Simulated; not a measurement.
Band offsets of InAs less GaAs at a (001) junction, both in the zinc blende type on the lattice of GaAs, plain interfaces, from a (GaAs)13/(InAs)7 superlattice relaxed at PBE, with the InAs strained to GaAs in the plane. Every level ran on that geometry; hybrids on coarser meshes.

Levels used, each named beside its values: PBE (plane waves to 420 eV, PAW); HSE06 (plane waves to 420 eV, PAW); HSE06 with spin-orbit coupling (plane waves to 420 eV, PAW). Geometries and values that name no level are of the first. Values not marked SOC have no spin–orbit coupling; PBE gaps are too small against experiment. Its k-point mesh 8×8×1, Fermi–Dirac width 0.01 eV. HSE06 ran on meshes of its own (5×5×4, 5×5×3, 4×4×1, 4×4×3); its edges and gaps are taken over the mesh and over extra points off it, mostly where PBE has its edges.

```csv
level,valence offset (eV),conduction offset (eV),alignment
HSE06,+0.43,-0.43,type I
HSE06+SOC,+0.42,-0.42,type I
```

**Question.** Why is there no PBE row?

**Answer.** PBE closes the gap, or all but closes it, in a layer or in the superlattice, so band counts don't tell its edges and its line-up can't be trusted.
